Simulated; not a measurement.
Cells marked so need not be the phases stable at ambient conditions, and some may be hypothetical.

The gap is the functional's own, uncorrected, and κ follows it; spin-orbit coupling is left out. Mid-gap values are interpolated between the computed energies.

A. SrTiO$_{3}$ (Pm-3m, cubic perovskite, 5 atoms a cell, 12.0 Å³ an atom), along the normal of (110)
B. BN (P6_3/mmc, layered, stacked with N above N and so not the ambient h-BN stacking, 4 atoms a cell, 9.7 Å³ an atom), along the normal of (100)
C. SiO$_{2}$ (I-42d, not sure to be the ambient phase, 6 atoms a cell, 15.0 Å³ an atom), along the normal of (110)
D. MoS$_{2}$ (P-6m2, not sure to be the ambient phase, 3 atoms a cell, 19.2 Å³ an atom, 2 GPa at this level), along the normal of (100)
E. BP (F-43m, zinc blende, 2 atoms a cell, 11.6 Å³ an atom), along the normal of (111)

**Question.** Rank these by mid-gap decay constant of the slowest evanescent state (lowest first), as r2SCAN run with an electronic-structure code gives it.

**Answer.** E (0.14 1/Å), D (0.21 1/Å), A (0.25 1/Å), B (0.29 1/Å), C (0.56 1/Å)
